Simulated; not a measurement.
## CsPbCl3: response to strain

The parent structure is CsPbCl3 in the cubic perovskite structure (space group Pm-3m, No. 221; a = 5.619 Å). Axes: x, y, z lie along the cube axes.

Strains are applied to the cell and any free atomic positions relax; under biaxial strain the out-of-plane vector relaxes too.

Calculations: PBEsol (plane waves to 420 eV, PAW, scalar-relativistic without spin-orbit coupling).

Notes on the quantities. energy relative to the base: free energy F.

```csv
"biaxial strain, plane normal [001], relaxed out of plane (%)",energy relative to the base (meV/atom)
-3,14.5
-2.4,?
-1.8,5.0
-1.2,2.2
-0.6,0.5
0,0.0
```

### Question
Fit ΔE = Aε² + Bε³ (ε in %) to the rows shown and predict the withheld row.

### Answer
Least squares on the printed values gives A = 1.45 and B = -0.055 meV/atom (largest residual 0.0 meV/atom); this predicts 9.1 meV/atom, and the run gives 9.1 meV/atom, in agreement.

Stability against distortions was not tested. Many cubic perovskites are stable only at high temperature; tilts and polar distortions were not tested. This is not the structure that CsPbCl3 has at room temperature and ambient pressure.

The program is a code for electronic structure.
